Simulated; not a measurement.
Take MgO in the rock salt structure (space group Fm-3m, No. 225; a = 4.204 Å) as the base.

Perturbation: Ba takes the place of Mg on all its sites, then cell and atoms are relaxed.

Levels (PAW): r2SCAN (500 eV, no spin-orbit coupling); HSE06+SOC (420 eV, noncollinear with spin-orbit coupling).

The geometry is relaxed with r2SCAN.

```
Property          Result
---------------  -------
r2SCAN band gap  2.38 eV
```

How does going to HSE06+SOC change the band gap?

The band gap goes up by 0.90 eV to 3.28 eV.

Single points use the geometry relaxed with r2SCAN. HSE06 gaps are upper bounds (no full band path). The spin-orbit shifts are approximate. Whether these cells are dynamically stable was not tested.
